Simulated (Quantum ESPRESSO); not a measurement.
# Worked example: self-consistent single point of Nb3SiNi2 (Fd-3m, 24 atoms in the cell) in Quantum ESPRESSO

Method: PBEsol, GBRV 1.5 ultrasoft (PBESOL) pseudopotentials (plane waves; Quantum ESPRESSO).

The input file:

```fortran
&CONTROL
    calculation = 'scf',
    prefix = 'nb3sini2',
    outdir = './work',
    pseudo_dir = './',
    verbosity = 'high',
    tprnfor = .true.,
    tstress = .true.,
/
&SYSTEM
    ibrav = 0,
    nat = 24,
    ntyp = 3,
    ecutwfc = 50,
    ecutrho = 400,
    occupations = 'smearing',
    smearing = 'gaussian',
    degauss = 0.0147,
/
&ELECTRONS
    conv_thr = 1e-10,
/
ATOMIC_SPECIES
Nb    92.9064  nb_pbesol_v1.uspp.F.UPF
Si    28.0850  si_pbesol_v1.uspp.F.UPF
Ni    58.6934  ni_pbesol_v1.4.uspp.F.UPF
ATOMIC_POSITIONS {crystal}
Nb    0.20251000    0.79749000    0.20251000
Nb    0.45251000    0.04749000    0.04749000
Nb    0.79749000    0.20251000    0.79749000
Nb    0.04749000    0.45251000    0.45251000
Nb    0.20251000    0.20251000    0.79749000
Nb    0.04749000    0.45251000    0.04749000
Nb    0.79749000    0.79749000    0.20251000
Nb    0.45251000    0.04749000    0.45251000
Nb    0.79749000    0.20251000    0.20251000
Nb    0.04749000    0.04749000    0.45251000
Nb    0.20251000    0.79749000    0.79749000
Nb    0.45251000    0.45251000    0.04749000
Si    0.62500000    0.62500000    0.62500000
Si    0.12500000    0.62500000    0.62500000
Si    0.62500000    0.62500000    0.12500000
Si    0.62500000    0.12500000    0.62500000
Ni    0.83234000    0.83234000    0.83234000
Ni    0.74702000    0.41766000    0.41766000
Ni    0.83234000    0.83234000    0.50298000
Ni    0.41766000    0.74702000    0.41766000
Ni    0.50298000    0.83234000    0.83234000
Ni    0.41766000    0.41766000    0.41766000
Ni    0.83234000    0.50298000    0.83234000
Ni    0.41766000    0.41766000    0.74702000
K_POINTS {automatic}
3 3 3  0 0 0
CELL_PARAMETERS {angstrom}
   0.00000000     5.60772000     5.60772000
   5.60772000     0.00000000     5.60772000
   5.60772000     5.60772000     0.00000000
```

Output (repeated stretches shortened):

```
     Message from routine setup:
     using ibrav=0 with symmetry is DISCOURAGED, use correct ibrav instead
     G-vector sticks info
     --------------------
     sticks:   dense  smooth     PW     G-vecs:    dense   smooth      PW
     Sum        6181    3103    847               321491   113683   16049

     bravais-lattice index     =            0
     lattice parameter (alat)  =      14.9865  a.u.
     unit-cell volume          =    2380.0471 (a.u.)^3
     number of atoms/cell      =           24
     number of atomic types    =            3
     number of electrons       =       316.00
     number of Kohn-Sham states=          190
     kinetic-energy cutoff     =      50.0000  Ry
     charge density cutoff     =     400.0000  Ry
     scf convergence threshold =      1.0E-10
     mixing beta               =       0.7000
     number of iterations used =            8  plain     mixing
     Exchange-correlation= SLA  PW   PSX  PSC
                           (   1   4  10   8   0   0   0)

     crystal axes: (cart. coord. in units of alat)
               a(1) = (   0.000000   0.707107   0.707107 )
               a(2) = (   0.707107   0.000000   0.707107 )
               a(3) = (   0.707107   0.707107   0.000000 )

     reciprocal axes: (cart. coord. in units 2 pi/alat)
               b(1) = ( -0.707107  0.707107  0.707107 )
               b(2) = (  0.707107 -0.707107  0.707107 )
               b(3) = (  0.707107  0.707107 -0.707107 )

     ./nb_pbesol_v1.uspp.F.UPF
     Pseudo is Ultrasoft + core correction, Zval = 13.0
     Using radial grid of  887 points,  6 beta functions with:
     Q(r) pseudized with  6 coefficients,  rinner =    1.000   1.000   1.000
                                                       1.000   1.000

     ./si_pbesol_v1.uspp.F.UPF
     Pseudo is Ultrasoft + core correction, Zval =  4.0
     Using radial grid of  899 points,  6 beta functions with:
   [... lines left out ...]
        18        Ni     tau(  18) = (  0.7470200  0.4176600  0.4176600  )
        19        Ni     tau(  19) = (  0.8323400  0.8323400  0.5029800  )
        20        Ni     tau(  20) = (  0.4176600  0.7470200  0.4176600  )
        21        Ni     tau(  21) = (  0.5029800  0.8323400  0.8323400  )
        22        Ni     tau(  22) = (  0.4176600  0.4176600  0.4176600  )
        23        Ni     tau(  23) = (  0.8323400  0.5029800  0.8323400  )
        24        Ni     tau(  24) = (  0.4176600  0.4176600  0.7470200  )

     number of k points=     4  Gaussian smearing, width (Ry)=  0.0147
                       cart. coord. in units 2pi/alat
        k(    1) = (   0.0000000   0.0000000   0.0000000), wk =   0.0740741
        k(    2) = (   0.2357023   0.2357023  -0.2357023), wk =   0.5925926
        k(    3) = (   0.4714045   0.0000000   0.0000000), wk =   0.4444444
        k(    4) = (  -0.0000000  -0.4714045   0.4714045), wk =   0.8888889

     Dense  grid:   321491 G-vectors     FFT dimensions: (  96,  96,  96)

     Smooth grid:   113683 G-vectors     FFT dimensions: (  72,  72,  72)

     Initial potential from superposition of free atoms

     starting charge     299.9676, renormalised to     316.0000
     Self-consistent Calculation

     iteration #  1     ecut=    50.00 Ry     beta= 0.70
     Davidson diagonalization with overlap

---- Real-time Memory Report at c_bands before calling an iterative solver
          1149 MiB given to the printing process from OS
           486 MiB allocation reported by mallinfo(arena+hblkhd)
------------------
     ethr =  1.00E-02,  avg # of iterations =  4.0

     total energy              =   -4122.08229068 Ry
     estimated scf accuracy    <     123.13098438 Ry

     iteration #  2     ecut=    50.00 Ry     beta= 0.70
     Davidson diagonalization with overlap

---- Real-time Memory Report at c_bands before calling an iterative solver
          1470 MiB given to the printing process from OS
           505 MiB allocation reported by mallinfo(arena+hblkhd)
------------------
     ethr =  1.00E-02,  avg # of iterations =  6.2

     total energy              =   -4171.53964577 Ry
     estimated scf accuracy    <     294.35030392 Ry

     iteration #  3     ecut=    50.00 Ry     beta= 0.70
   [... lines left out ...]
------------------
     ethr =  1.00E-02,  avg # of iterations =  3.5

     total energy              =   -4198.22930458 Ry
     estimated scf accuracy    <      28.78664524 Ry

   [... 12 blocks of this kind left out ...]

     iteration # 16     ecut=    50.00 Ry     beta= 0.70
     Davidson diagonalization with overlap

---- Real-time Memory Report at c_bands before calling an iterative solver
          1500 MiB given to the printing process from OS
           533 MiB allocation reported by mallinfo(arena+hblkhd)
------------------
     ethr =  1.12E-12,  avg # of iterations =  4.0

     total energy              =   -4198.83932306 Ry
     estimated scf accuracy    <          1.8E-10 Ry

     iteration # 17     ecut=    50.00 Ry     beta= 0.70
     Davidson diagonalization with overlap

---- Real-time Memory Report at c_bands before calling an iterative solver
          1500 MiB given to the printing process from OS
           533 MiB allocation reported by mallinfo(arena+hblkhd)
------------------
     ethr =  1.00E-13,  avg # of iterations =  4.0
     End of self-consistent calculation

          k = 0.0000 0.0000 0.0000 ( 14211 PWs)   bands (ev):

   -85.9604 -85.9604 -85.9544 -85.9544 -85.9544 -85.9544 -85.9544 -85.9544
   -46.5332 -46.5332 -46.5332 -46.5328 -46.5328 -46.5327 -46.5327 -46.5327
   -46.5323 -46.5323 -46.5133 -46.5133 -46.5133 -46.5132 -46.5132 -46.5132
   [... 21 lines left out ...]

     occupation numbers
     1.0000   1.0000   1.0000   1.0000   1.0000   1.0000   1.0000   1.0000
     1.0000   1.0000   1.0000   1.0000   1.0000   1.0000   1.0000   1.0000
     1.0000   1.0000   1.0000   1.0000   1.0000   1.0000   1.0000   1.0000
   [... 21 lines left out ...]

          k = 0.2357 0.2357-0.2357 ( 14218 PWs)   bands (ev):

   -85.9604 -85.9604 -85.9544 -85.9544 -85.9544 -85.9544 -85.9544 -85.9544
   -46.5331 -46.5331 -46.5330 -46.5328 -46.5327 -46.5327 -46.5327 -46.5327
   -46.5324 -46.5324 -46.5133 -46.5133 -46.5133 -46.5133 -46.5133 -46.5133
   [... 21 lines left out ...]

     occupation numbers
     1.0000   1.0000   1.0000   1.0000   1.0000   1.0000   1.0000   1.0000
     1.0000   1.0000   1.0000   1.0000   1.0000   1.0000   1.0000   1.0000
     1.0000   1.0000   1.0000   1.0000   1.0000   1.0000   1.0000   1.0000
   [... 21 lines left out ...]

   [... 2 blocks of this kind left out ...]

     the Fermi energy is    17.2765 ev

!    total energy              =   -4198.83932306 Ry
     estimated scf accuracy    <          5.5E-11 Ry
     smearing contrib. (-TS)   =      -0.02949335 Ry
     internal energy E=F+TS    =   -4198.80982971 Ry

     The total energy is F=E-TS. E is the sum of the following terms:
     one-electron contribution =   -2372.76070857 Ry
     hartree contribution      =    1364.15636671 Ry
     xc contribution           =    -518.70943958 Ry
     ewald contribution        =   -2671.49604827 Ry

     convergence has been achieved in  17 iterations

     Forces acting on atoms (cartesian axes, Ry/au):

     atom    1 type  1   force =     0.00000000    0.00420969    0.00000000
     atom    2 type  1   force =    -0.00420969    0.00000000    0.00000000
     atom    3 type  1   force =    -0.00000000   -0.00420969    0.00000000
   [... lines left out ...]
     atom   12 type  1   force =     0.00000000    0.00000000    0.00420969
     atom   13 type  2   force =    -0.00000000   -0.00000000    0.00000000
     atom   14 type  2   force =    -0.00000000   -0.00000000    0.00000000
     atom   15 type  2   force =    -0.00000000    0.00000000   -0.00000000
     atom   16 type  2   force =     0.00000000   -0.00000000    0.00000000
     atom   17 type  3   force =     0.00076758    0.00076758    0.00076758
     atom   18 type  3   force =    -0.00076758    0.00076758    0.00076758
     atom   19 type  3   force =    -0.00076758   -0.00076758    0.00076758
     atom   20 type  3   force =     0.00076758   -0.00076758    0.00076758
     atom   21 type  3   force =     0.00076758   -0.00076758   -0.00076758
     atom   22 type  3   force =    -0.00076758   -0.00076758   -0.00076758
     atom   23 type  3   force =    -0.00076758    0.00076758   -0.00076758
     atom   24 type  3   force =     0.00076758    0.00076758   -0.00076758

     Total force =     0.015060     Total SCF correction =     0.000062

          total   stress  (Ry/bohr**3)                   (kbar)     P=      -72.08
  -0.00048996  -0.00000000  -0.00000000          -72.08       -0.00       -0.00
  -0.00000000  -0.00048996  -0.00000000           -0.00      -72.08       -0.00
  -0.00000000  -0.00000000  -0.00048996           -0.00       -0.00      -72.08

   JOB DONE.
```

The run converged in 17 iterations.

The starting cell comes from a database of computed structures (which also holds hypothetical and non-ambient phases and stackings), without a prior relaxation at this level. Spin polarisation is off. With a pressure of about -7 GPa the cell is away from its equilibrium volume at this level.

Cost on one core of a shared machine: roughly 10 min.
